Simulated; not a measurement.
# Pressure series in SnSe

Take SnSe in the GeS type structure (space group Pnma, No. 62; a = 11.230 Å, b = 4.112 Å, c = 4.237 Å) as the base.

Cell and atoms are relaxed at each pressure.

Level of theory: PBEsol-D3(BJ) (plane waves to 420 eV, PAW, no spin-orbit coupling).

Notes on the quantities. enthalpy: H = E + PV relative to the base's energy.

```csv
change,enthalpy,volume per atom
base,–,24.46 Å³
pressure 3 GPa,+0.44 eV/atom,23.10 Å³
pressure 7 GPa,+1.01 eV/atom,21.90 Å³
pressure 15 GPa,+2.06 eV/atom,20.28 Å³
pressure 30 GPa,+3.86 eV/atom,18.36 Å³
pressure 50 GPa,+6.04 eV/atom,16.71 Å³
pressure 75 GPa,+8.50 eV/atom,15.13 Å³
```

A case with no gap was solved on a k-mesh chosen for an insulator, which is coarse for it. From pressure 75 GPa on, the axis ratios lie over 15 % from the base's, so the cell there is far from its starting form. Load acts through the strain it causes; cell and atoms are relaxed under it. Stability against distortions was not tested. Competing high-pressure phases were not computed. All final runs are without spin polarisation. Along this pressure series the structure jumps between pressure 3 GPa and pressure 7 GPa; cells beyond that are another form of it. The D3 term's C6 switches between coordination references near this geometry, which can add small steps to energies.

The program is a quantum-chemistry and plane-wave code.
